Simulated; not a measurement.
```yaml
crystal:
  lattice:
    - [0.03562, 2.00118, 2.00118]
    - [2.00118, 0.03562, 2.00118]
    - [2.00118, 2.00118, 0.03562]
  atoms:
    - { symbol: Li, position: [0.00000, 0.00000, 0.00000] }
    - { symbol: F, position: [0.50000, 0.50000, 0.50000] }
```

These are PBE, rigid bands (plane waves, PAW, scalar-relativistic) values and carry that method's errors. Condition of this run: biaxial stress in (111) of 3.6 GPa (compression positive) (the target of the relaxation). Cell: cell and atoms relaxed with PBEsol, then loaded as said.

### Question
Predict the electron conductivity mass (n e² τ/σ) at 300 K, with σ averaged over directions.

### Answer
0.93 mₑ.

### Question
What conductivity effective mass do dilute holes have at 300 K, again from the averaged σ, and does it depend on direction?

### Answer
3.3 mₑ from the averaged σ. It depends strongly on direction: under this stress holes are much heavier along [111] than in the (111) plane.

### Question
And the band gap?

### Answer
9.45 eV at this level; semilocal functionals usually fall short of the measured gap.

Rigid bands, one relaxation time for all states, no polarons. Spin-orbit coupling is left out. Geometry: cell and atoms relaxed with PBEsol.
